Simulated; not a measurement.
**BeS under a change: tensor shear ε_xy = +0.29 %**

Consider BeS in the zinc blende structure (space group F-43m, No. 216; a = 4.876 Å). Axes: x, y, z lie along the cube axes.

Modification: tensor shear ε_xy = +0.29 % (engineering shear γ = 0.0058); the atoms relax in the strained cell.

Method: PBE/PAW, spin-orbit coupling left out. Γ-centred 12×12×12 mesh, Fermi–Dirac width 0.05 eV.

The volume per atom is still 14.49 Å³ and the space group changes from F-43m (No. 216) to Imm2 (No. 44). The shortest interatomic distance decreases by 0.002 Å to 2.109 Å and the energy stays essentially unchanged. The band gap shrinks by 0.022 eV, from 3.15 eV to 3.12 eV and the gap character amounts to indirect, Γ → X. The valence-band top at Γ (three highest levels, from the VBM) goes from 0.00, 0.00, 0.00 eV to 0.00, -0.02, -0.04 eV and the valley order (the lowest conduction-band minima on the path, energy above the VBM, named in the base's zone) becomes X along [001] 3.12 eV; X along [010] 3.12 eV (base: X along ⟨100⟩ 3.15 eV). The stress (xx, yy, zz, yz, xz, xy; compression positive) amounts to (0.00, 0.00, 0.00, 0.00, 0.00, -0.48) GPa.

Final structure:

```
BeS
1.0
    0.00707     2.43806     2.43806
    2.43806     0.00707     2.43806
    2.44513     2.44513     0.00000
Be S
1 1
Direct
  0.00029   0.00029   0.99971
  0.24971   0.24971   0.25029
```

Cost of the whole job for the changed cell (relaxation, final SCF and bands): roughly 29 core-seconds.

No phonon test of stability was made. k-point labels follow each cell's own Brillouin zone.
